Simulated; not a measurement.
Take ZrO$_{2}$ (space group Pca2_1, No. 29; a = 5.324 Å, b = 5.098 Å, c = 5.128 Å) as the base.

(Cell as relaxed with PBE.)

Levels (PAW): PBE (420 eV, no spin-orbit coupling); r2SCAN (500 eV, without spin-orbit coupling).

Each level relaxes its own structure.

```tsv
quantity	PBE	r2SCAN
volume per atom	11.60 Å³	…
space group	Pca2_1 (No. 29)	…
band gap	3.86 eV	…
gap character	indirect, Γ → Y	…
```

Problem. Given the PBE results, estimate those of r2SCAN.

Solution. 
- volume per atom, r2SCAN: 11.39 Å³
- space group, r2SCAN: Pca2_1 (No. 29)
- band gap, r2SCAN: 4.40 eV
- gap character, r2SCAN: indirect, with the valence-band maximum at Γ (lowest conduction-band point sampled: (0.2, 0.4, 0.4) of the 5×5×5 k-mesh)

PBE's volume per atom lies 0.205 Å³ above r2SCAN's (1.8 %); PBE's band gap lies 0.54 eV below r2SCAN's; the two agree on the space group and on an indirect gap with the valence-band maximum at Γ. The conduction-band minimum was sought only on the 5×5×5 k-mesh and along a band path, so its different k-points are no firm difference between the functionals. Neither level is exact; r2SCAN is the comparison here, not a measurement.

No phonon test of stability was made. This is not the structure that ZrO2 has at room temperature and ambient pressure.
